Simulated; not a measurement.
Worked example: self-consistent single point of SrClF (P1, 6 atoms in the cell) in the unnamed code.

Level of theory: PBEsol, default PAW files made with PBE (plane waves; the unnamed code).

The change in words: atoms moved at random. Reference geometry:
```
SrClF
1.0
    4.12963     0.00000     0.00000
    0.00000     4.12963     0.00000
    0.00000     0.00000     6.97661
Sr Cl F
2 2 2
Direct
  0.00000   0.50000   0.79950
  0.50000   0.00000   0.20050
  0.50000   0.00000   0.64490
  0.00000   0.50000   0.35510
  0.50000   0.50000   0.00000
  0.00000   0.00000   0.00000
```

Reference input (self-consistent single point, DFT, PBEsol, plane waves, default PAW files made with PBE): kpoints.mp_grid.grid = 7 7 4; hamiltonian.xc = pbesol; hamiltonian.pseudopotentials = {kind: paw} (the program's default PAW files); scf.occupations.method = fermi_dirac; scf.occupations.width = 0.01 eV. This run's input differs from it in these lines:

Unnamed-code input:
```diff
@@ -7,8 +7,8 @@
   atoms:
-    - { symbol: Sr, position: [0.000000, 0.500000, 0.799500] }
-    - { symbol: Sr, position: [0.500000, 0.000000, 0.200500] }
-    - { symbol: Cl, position: [0.500000, 0.000000, 0.644900] }
-    - { symbol: Cl, position: [0.000000, 0.500000, 0.355100] }
-    - { symbol: F, position: [0.500000, 0.500000, 0.000000] }
-    - { symbol: F, position: [0.000000, 0.000000, 0.000000] }
+    - { symbol: Sr, position: [-0.008774, 0.501588, 0.793230] }
+    - { symbol: Sr, position: [0.489963, 0.005826, 0.200733] }
+    - { symbol: Cl, position: [0.509419, 0.007347, 0.651166] }
+    - { symbol: Cl, position: [0.008961, 0.499471, 0.360676] }
+    - { symbol: F, position: [0.490834, 0.478994, -0.000942] }
+    - { symbol: F, position: [0.009597, 0.006773, -0.004864] }
 kpoints:
```

Output, abridged:

```
SCF iter   1: F=—  HF=-10720.971762 eV  |F-HF|=—  |Δ(HF+E_count)|=         —  Δρ=9.26e-3  dr2=7.60e-2  ethr=1.77e-3  ⟨swp⟩=10.7  Hψ=18452  notcnv=0
all-band conjugate gradients solve this SCF's bands
preconditioner: auto → Resta (q_TF=auto, 2.345 Å⁻¹)
SCF iter   2: F=—  HF=-10720.951074 eV  |F-HF|=—  |Δ(HF+E_count)|=   2.07e-2  Δρ=2.41e-3  dr2=5.52e-3  ethr=1.58e-4  ⟨swp⟩=2.7  Hψ=6540  notcnv=0  defer=171
   [... lines left out ...]
SCF iter   4: F=—  HF=-10720.950204 eV  |F-HF|=—  |Δ(HF+E_count)|=   1.99e-5  Δρ=4.27e-4  dr2=2.75e-4  ethr=2.29e-6  ⟨swp⟩=1.0  Hψ=2799  notcnv=0  defer=171
SCF iter   5: F=—  HF=-10720.950208 eV  |F-HF|=—  |Δ(HF+E_count)|=   3.80e-6  Δρ=9.57e-5  dr2=1.44e-5  ethr=5.74e-7  ⟨swp⟩=2.0  Hψ=3494  notcnv=0  defer=171
SCF iter   6: F=—  HF=-10720.950234 eV  |F-HF|=—  |Δ(HF+E_count)|=   2.56e-5  Δρ=1.77e-5  dr2=2.96e-7  ethr=3.01e-8  ⟨swp⟩=2.0  Hψ=4163  notcnv=0  defer=171
SCF iter   7: F=-10720.950234 eV  HF=-10720.950234 eV  |F-HF|=1.76e-8  |Δ(HF+E_count)|=   1.12e-7  Δρ=7.13e-6  dr2=4.06e-8  ethr=2.08e-10  ⟨swp⟩=10.9  Hψ=15251  notcnv=0
SCF 1 converged in 7 iterations: F = -10720.950234 eV  dr2 = 4.06e-8
Free energy (F): -10720.950234 eV
Internal energy: -10720.950234 eV  (E = F + TS)
E sigma→0 (E₀):  -10720.950234 eV
Fermi energy:    7.267418 eV
--- Forces (eV/Å), atoms counted from 1 ---
  atom   1  Sr     0.12321101     0.01285734     0.31473257
  atom   2  Sr     0.18301667    -0.20070765    -0.17082510
  atom   3  Cl    -0.08942719    -0.10621781    -0.22215129
  atom   4  Cl    -0.09412927     0.05286273    -0.12091004
  atom   5  F      0.13588386     0.44463782     0.04224934
  atom   6  F     -0.25855027    -0.20342843     0.15691089
--- Stress (GPa, compression-positive) ---
       -1.574786       0.054145       0.023918
        0.054145      -1.528822      -0.042685
        0.023918      -0.042685      -1.533043
  P = ⅓ Tr σ = -1.5456 GPa (-15.456 kbar)
  The stress holds the Pulay correction. Without it, at fixed plane waves, as pw.x and ABINIT print it: P = -1.7654 GPa
```

The run converged in 7 iterations. Against the reference run the free energy rises by 10.3 meV/atom, the pressure moves little (-1.62 to -1.55 GPa), the largest force goes from 0.068 to 0.467 eV/Å and the gap on the mesh goes from 5.772 to 5.711 eV.

The starting cell comes from a database of computed structures (which also holds hypothetical and non-ambient phases and stackings), without a prior relaxation at this level. For this run, on top of that: atoms moved at random. The unnamed code's pressure includes its estimate of the finite-basis (Pulay) stress.
